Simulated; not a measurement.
Base system: Ba in the bcc (W type) structure (space group Im-3m, No. 229; relaxed with 0.1 eV smearing).

```
CELL_PARAMETERS angstrom
     -2.51206     2.51206     2.51206
      2.51206    -2.51206     2.51206
      2.51206     2.51206    -2.51206
ATOMIC_POSITIONS crystal
  Ba 0.00000 0.00000 0.00000
```

Computed with PBE (plane waves to 420 eV, PAW, no SOC).

Base values:

Pressure: 0.0 GPa
Band gap: zero

Perturbation: every lattice vector is shortened by 0.50 %; the atoms relax in the strained cell.

What does the calculation give for the energy relative to the base, pressure and band gap after the change?

The energy increases by 0.4 meV/atom; the pressure rises from 0.0 GPa to 0.13 GPa; the band gap is still zero.

Stability against distortions was not tested.

The program is a first-principles code.
